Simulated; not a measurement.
**W under a change: biaxial strain +0.50 %, plane normal [001], relaxed out of plane**

The reference is W in the bcc (W type) structure (space group Im-3m, No. 229; a = 3.1838 Å; relaxed with 0.1 eV smearing). Axes: x, y, z lie along the cube axes.

Modification: tensile biaxial strain of 0.50 % in the plane normal to [001], as in epitaxy on a mismatched substrate; the out-of-plane cell vector and the atoms relax.

Method: Kohn–Sham DFT with the PBE functional, run with PAW and 420 eV plane waves, without spin-orbit coupling. k-mesh 29×29×29 (Γ-centred); smearing 0.1 eV (Fermi–Dirac).

The volume per atom rises by 0.10 Å³, from 16.14 Å³ to 16.24 Å³ and the space group changes from Im-3m (No. 229) to I4/mmm (No. 139). The shortest interatomic distance goes up by 0.006 Å, from 2.757 Å to 2.763 Å and the energy increases by 1.4 meV/atom. The pressure (mean of the normal stresses, compression positive) goes from zero to -1.8 GPa and the band gap remains zero. The out-of-plane strain amounts to -0.38 % and the mean in-plane stress (compression positive) is -2.7 GPa.

Stability against distortions was not tested. All final runs are without spin polarisation.
